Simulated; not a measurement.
The structure below was relaxed with PBEsol/PAW, no SOC.

```xyz
2
Lattice="3.7694 0.0000 0.0000 0.0000 3.7694 0.0000 0.0000 0.0000 3.7694" Properties=species:S:1:pos:R:3 pbc="T T T"
Ba     0.0000     0.0000     0.0000
S      1.8847     1.8847     1.8847
```

**Question.** Find the space group and the Wyckoff positions.

**Answer.** Space group Pm-3m (No. 221); a = b = c = 3.7694 Å, α = β = γ = 90.00°

```
atom  site  symmetry       x       y       z
----  ----  --------  ------  ------  ------
Ba      1a      m-3m  0.0000  0.0000  0.0000
S       1b      m-3m  0.5000  0.5000  0.5000
```

**Question.** Describe the coordination.

**Answer.** The crystal has 2 atoms in its conventional cell. Lattice parameters: a = b = c = 3.7694 Å, α = β = γ = 90.00°. Ba has 8 S at 3.264 Å (cubic). S has 8 Ba at 3.264 Å (cubic). (Neighbours: up to the widest gap in distance over summed covalent radii, below 1.35, at either atom; cation-cation and far metal-metal contacts left out.)

No phonon test of stability was made. The cell was made from BaO by this change: O → S; the result is the CsCl-type form of BaS, known under high pressure and relaxed here to zero pressure. At ambient pressure BaS takes the rock-salt structure.
